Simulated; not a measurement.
Given:

```
CELL_PARAMETERS angstrom
      4.64527     0.00000     0.00000
      0.00000     4.64527     0.00000
      0.00000     0.00000    15.00000
ATOMIC_POSITIONS crystal
  Te 0.25000 0.75000 0.50000
  Pb 0.75000 0.25000 0.50000
```

No spin polarisation.

The values are results of PBE (PAW, without spin-orbit coupling), earlier PAW set, not measurements. Settings: 7×7×1 k-points, 0.05 eV Fermi–Dirac smearing. The cell is a slab with vacuum along z.

### Question
Predict the band gap and layer's space group.

### Answer
The band gap is 0.50 eV and the layer's space group (with vacuum) is P4/mmm (No. 123).

With Pb and Te present, leaving out spin-orbit coupling can change the band edges. Stability against distortions was not tested. The cell was made from PbTe in the rock salt structure (space group Fm-3m, No. 225) by this change: a free-standing slab of 1 layer (2 atoms, 2 a layer) is cut normal to the z axis, with 15 Å of vacuum and the in-plane cell held at bulk; forces were under the threshold from the start, so the atoms kept their bulk positions.
